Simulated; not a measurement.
Start from black phosphorus, P (space group Cmce, No. 64; a = 3.3229 Å, b = 10.1860 Å, c = 4.1579 Å; layered, stacked along the Cartesian y axis; relaxed with 0.1 eV smearing). Axes: x, y, z lie along a, b, c of the conventional cell.

Computed with PBE-D3(BJ) (PAW; 420 eV plane waves; no SOC), earlier PAW set. At this level the c axis comes out well short of the measured one and the bands overlap, whereas real black phosphorus is a semiconductor; the strain response below is that of this overly compact, metallic cell.

For the base:

- Shortest interatomic distance: 2.228 Å
- Pressure: 0.0 GPa

The change: tensile biaxial strain of 0.48 % in the plane normal to [001], as in epitaxy on a mismatched substrate; the out-of-plane cell vector and the atoms relax.

Problem. What happens to the out-of-plane strain?

Solution. The out-of-plane strain amounts to -0.53 %.

Problem. What happens to the shortest interatomic distance?

Solution. The shortest interatomic distance grows by 0.004 Å, from 2.228 Å to 2.232 Å.

Problem. What does the calculation give for the pressure after the change?

Solution. The pressure (mean of the normal stresses, compression positive) goes from zero to -0.3 GPa.

Whether these cells are dynamically stable was not tested.
